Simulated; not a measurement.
We consider antifluorite Na₂Te, described by PBE-D4 (plane waves, PAW).

Run with plane-wave cutoff 520 eV, scalar-relativistic PAW data made under PBE.

Computed at the level's own relaxed cell.

Task: Estimate the equilibrium volume per atom and lattice parameter a that the calculation returns.

Result: 
- equilibrium volume per atom: 31.84 Å³/atom
- lattice parameter a: 7.256 Å

Spin–orbit coupling is not included.

Computed values are for the static lattice.
